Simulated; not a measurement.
**A computed series for CsPbCl3: response to strain**

Base system: CsPbCl3 in the cubic perovskite structure (space group Pm-3m, No. 221).

Space group Pm-3m (No. 221); a = b = c = 5.521 Å, α = β = γ = 90.00°

| atom | site | symmetry | x | y | z |
|---|---|---|---|---|---|
| Cs | 1a | m-3m | 0.0000 | 0.0000 | 0.0000 |
| Pb | 1b | m-3m | 0.5000 | 0.5000 | 0.5000 |
| Cl | 3c | 4/mm.m | 0.0000 | 0.5000 | 0.5000 |

Strains are applied to the cell and any free atomic positions relax.

Method: DFT with LDA, PAW potentials and a 420 eV plane-wave cutoff, spin-orbit coupling left out.

```json
[
 {"isotropic strain (%)": "0", "band gap (eV)": "1.53"},
 {"isotropic strain (%)": "0.6", "band gap (eV)": "1.61"},
 {"isotropic strain (%)": "1.2", "band gap (eV)": "?"},
 {"isotropic strain (%)": "1.8", "band gap (eV)": "1.77"},
 {"isotropic strain (%)": "2.4", "band gap (eV)": "1.85"},
 {"isotropic strain (%)": "3", "band gap (eV)": "1.92"}
]
```

Fit E_g = E₀ + Dε (ε in %) to the rows shown and predict the withheld row.

Least squares on the printed values gives E₀ = 1.53 eV, D = 131 meV per % of strain (largest residual 0.00 eV); this predicts 1.69 eV, and the run gives 1.70 eV, in agreement.

With Pb present, leaving out spin-orbit coupling can change the band edges. Whether these cells are dynamically stable was not tested. Many cubic perovskites are stable only at high temperature; tilts and polar distortions were not tested. This is not the structure that CsPbCl3 has at room temperature and ambient pressure.
